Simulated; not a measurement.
A computed series for PbF2: response to strain

Base system: PbF2 in the fluorite structure (space group Fm-3m, No. 225; a = 6.0007 Å). Axes: x, y, z lie along the cube axes.

Strains are applied to the cell and any free atomic positions relax.

Method: PBE/PAW, no spin-orbit coupling.

Notes on the quantities. pressure: mean of the normal stresses, compression positive; energy relative to the base: free energy F.

```tsv
case	band gap	pressure	energy relative to the base	electron mass	shortest interatomic distance
base	4.42 eV	0.00 GPa	0 meV/atom	2.5 mₑ along k, 0.51 mₑ across (at X)	2.598 Å
tensor shear ε_xy = +0.57 %	4.42 eV	0.00 GPa	+0.1 meV/atom	2.5 mₑ along k, 0.51 mₑ across (at X)	…
tensor shear ε_xy = +0.29 %	4.42 eV	0.00 GPa	0.0 meV/atom	2.5 mₑ along k, 0.50 mₑ across (at X)	…
tensor shear ε_xy = +1.14 %	4.42 eV	0.02 GPa	+0.6 meV/atom	2.4 mₑ along k, 0.51 mₑ across (at X)	…
tensor shear ε_xy = +1.43 %	4.42 eV	0.02 GPa	+0.9 meV/atom	2.4 mₑ along k, 0.51 mₑ across (at X)	2.583 Å
tensor shear ε_xy = +1.71 %	4.41 eV	0.04 GPa	…	2.4 mₑ along k, 0.51 mₑ across (at X)	2.580 Å
```

Complete the table.


- tensor shear ε_xy = +0.57 %, shortest interatomic distance: 2.592 Å
- tensor shear ε_xy = +0.29 %, shortest interatomic distance: 2.595 Å
- tensor shear ε_xy = +1.14 %, shortest interatomic distance: 2.586 Å
- tensor shear ε_xy = +1.71 %, energy relative to the base: +1.3 meV/atom

Spin-orbit coupling, missing from the scalar runs, can matter with Pb. Masses are band curvatures over ±0.01 Å⁻¹ around the edge. Along k means along the line from Γ to the band edge. Stability against distortions was not tested.
